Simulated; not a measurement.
Starting geometry of a relaxation of a model of amorphous Si₂₄O₄₈H₂, as a machine-learned potential (CHGNet) left it. It is a model cell: composition and starting density were chosen by hand, and all elements were melted together. Formal charges leave 2 electrons over.

```
CELL_PARAMETERS angstrom
     10.31783     0.00000     0.00000
      0.00000    10.31783     0.00000
      0.00000     0.00000    10.31783
ATOMIC_POSITIONS crystal
  Si 0.13284 0.56038 0.44879
  Si 0.31126 0.07879 0.87358
  Si 0.84448 0.36034 0.42737
  Si 0.48637 0.86553 0.83748
  Si 0.40060 0.57859 0.80713
  Si 0.60961 0.95732 0.23500
  Si 0.93943 0.51000 0.22133
  Si 0.33419 0.07945 0.34015
  Si 0.11499 0.18195 0.96945
  Si 0.44064 0.04227 0.62373
  Si 0.03222 0.75228 0.17480
  Si 0.12246 0.65723 0.91425
  Si 0.07564 0.93208 0.30846
  Si 0.63208 0.38456 0.84559
  Si 0.41835 0.63091 0.50489
  Si 0.92433 0.28308 0.03506
  Si 0.61241 0.71014 0.40559
  Si 0.02507 0.92884 0.82780
  Si 0.70480 0.19869 0.60324
  Si 0.86388 0.61935 0.55737
  Si 0.13307 0.27285 0.45798
  Si 0.74842 0.88697 0.95776
  Si 0.98474 0.06505 0.56891
  Si 0.83436 0.61935 0.85297
  O  0.07398 0.51749 0.30605
  O  0.52998 0.56793 0.40280
  O  0.13419 0.69172 0.06903
  O  0.25020 0.57860 0.86236
  O  0.46576 0.04007 0.24943
  O  0.77856 0.73068 0.95183
  O  0.43547 0.90175 0.69413
  O  0.36101 0.13097 0.73426
  O  0.01687 0.27628 0.89168
  O  0.58723 0.09469 0.60351
  O  0.84584 0.12631 0.61738
  O  0.88937 0.95121 0.90717
  O  0.84833 0.46078 0.55007
  O  0.39110 0.95720 0.93268
  O  0.74504 0.49142 0.87096
  O  0.99152 0.99673 0.42517
  O  0.82657 0.67032 0.70253
  O  0.71902 0.26651 0.45782
  O  0.27287 0.63366 0.44477
  O  0.50298 0.76901 0.50925
  O  0.66841 0.30739 0.71171
  O  0.10971 0.79902 0.84385
  O  0.13935 0.04015 0.88150
  O  0.27418 0.20060 0.96957
  O  0.48819 0.45402 0.85267
  O  0.21669 0.99369 0.28132
  O  0.63631 0.91278 0.84769
  O  0.68085 0.94577 0.08919
  O  0.01325 0.95135 0.67460
  O  0.98126 0.28191 0.39860
  O  0.16480 0.41699 0.51517
  O  0.60426 0.80311 0.27774
  O  0.96481 0.42417 0.09450
  O  0.98671 0.58361 0.88104
  O  0.99863 0.90978 0.16593
  O  0.46700 0.71205 0.86468
  O  0.63652 0.27600 0.96220
  O  0.03614 0.17351 0.10394
  O  0.36637 0.03604 0.48827
  O  0.71082 0.02947 0.33054
  O  0.40409 0.57130 0.65013
  O  0.02010 0.64005 0.53052
  O  0.90477 0.65918 0.18068
  O  0.25489 0.22281 0.36369
  O  0.10565 0.16884 0.57656
  O  0.81646 0.44717 0.29869
  O  0.09841 0.77284 0.31981
  O  0.76239 0.69308 0.45788
  H  0.69886 0.12191 0.34818
  H  0.56001 0.26926 0.01646
```

Method: PBE, scalar-relativistic without spin-orbit coupling (plane waves to 420 eV, PAW). Sampling: the zone centre alone; Fermi-Dirac width 0.02 eV; no spin polarisation. The cell may change its volume and shape.

Bonds are counted up to Si-Si 2.60 Å, Si-O 2.00 Å, Si-H 1.70 Å, O-O 1.58 Å, O-H 1.16 Å, H-H 0.90 Å. Two cations that share two anions don't count as bonded, nor two that share one unless they lie closer than Si-Si 2.38 Å.

Question: What does the relaxation do?

Answer: The energy falls by 58 meV/atom in 72 steps, and the largest force component goes from 2.84 to 0.027 eV/Å. The run converged. The volume changes by +6.9 %, to 1173.7 Å³ (the energy change holds a step of up to some meV/atom where a fresh plane-wave basis is taken at the new cell). Stress components of up to 0.0 GPa stay. Mean coordination at one set of cut-offs (metal atoms count anions alone where O, N, F or Cl are present): Si 3.96 to 3.96, O 2.02 to 2.02, H 1.00 to 1.00.

Question: Which 12 atoms move most, and how (Å, apart from the cell's own change and a common shift)?

Answer: 
```json
[
 {"atom": "H73", "dx": "1.21", "dy": "-1.16", "dz": "-0.86"},
 {"atom": "H74", "dx": "1.20", "dy": "0.56", "dz": "0.07"},
 {"atom": "O31", "dx": "0.83", "dy": "0.44", "dz": "-0.24"},
 {"atom": "O60", "dx": "0.21", "dy": "0.16", "dz": "-0.93"},
 {"atom": "O34", "dx": "-0.44", "dy": "0.70", "dz": "-0.23"},
 {"atom": "O40", "dx": "0.18", "dy": "-0.47", "dz": "0.43"},
 {"atom": "O38", "dx": "-0.29", "dy": "-0.27", "dz": "-0.53"},
 {"atom": "O56", "dx": "0.23", "dy": "0.22", "dz": "0.51"},
 {"atom": "Si16", "dx": "-0.36", "dy": "0.36", "dz": "0.30"},
 {"atom": "O35", "dx": "-0.38", "dy": "-0.17", "dz": "-0.39"},
 {"atom": "O59", "dx": "-0.02", "dy": "-0.06", "dz": "0.56"},
 {"atom": "O27", "dx": "-0.21", "dy": "0.39", "dz": "-0.34"}
]
```
